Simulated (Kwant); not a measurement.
Computed with Kwant: Hückel tight-binding model, one pz orbital an atom, one spin, coherent transport at 0 K. Conductance is in e²/h.

Model system: π system c1ccc2c(c1)c1ccccc1c1ccccc21 between two chain leads. The π system is taken as planar. Atoms are numbered from 0 in the order of the SMILES. Site energies (eV, carbon 0): [0.0, 0.0, 0.0, 0.0, 0.0, 0.0, 0.0, 0.0, 0.0, 0.0, 0.0, 0.0, 0.0, 0.0, 0.0, 0.0, 0.0, 0.0]. Bonds (i, j, β in eV): (0,1,-2.7) (1,2,-2.7) (2,3,-2.7) (3,4,-2.7) (4,5,-2.7) (4,6,-2.7) (6,7,-2.7) (7,8,-2.7) (8,9,-2.7) (9,10,-2.7) (10,11,-2.7) (11,12,-2.7) (12,13,-2.7) (13,14,-2.7) (14,15,-2.7) (15,16,-2.7) (16,17,-2.7) (5,0,-2.7) (11,6,-2.7) (17,12,-2.7) (17,3,-2.7). Leads: chains of hopping −4.1 eV, joined by −1.4 eV to atoms 0 and 7.

Site energies and bond integrals are typed Hückel values.

Sweep values stay those of the base run.

One input was changed, with this effect: transmission at E = 0 < 1e-12 → 0.0062.

Which change was it?
A) contacts moved from atoms [0, 7] to [0, 10]
B) contacts moved from atoms [0, 7] to [0, 14]
C) contacts moved from atoms [0, 7] to [0, 1]
D) contacts moved from atoms [0, 7] to [0, 9]
E) contacts moved from atoms [0, 7] to [2, 10]
F) contacts moved from atoms [0, 7] to [2, 7]

B, contacts moved from atoms [0, 7] to [0, 14]
